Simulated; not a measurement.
The reference is BeTe in the zinc blende structure (space group F-43m, No. 216; a = 5.6635 Å). Axes: x, y, z lie along the cube axes.

Computed with PBE, no spin-orbit coupling.

Perturbation: the cell is stretched by 1.50 % along z with no lateral relaxation, atoms relaxed at fixed cell.

Question: Predict the stress tensor and what it implies for the stiffness.

Answer: Stress of the strained cell less that of the base (GPa, compression positive):
```
  -0.51    0.00    0.00
   0.00   -0.51    0.00
   0.00    0.00   -1.42
```

Then −Δσ_ii/ε with ε = 0.0150 gives secant stiffness values (nonlinear terms included at this strain): C33 ≈ 95 GPa, C13 ≈ 34 GPa and C23 ≈ 34 GPa.

No phonon test of stability was made.
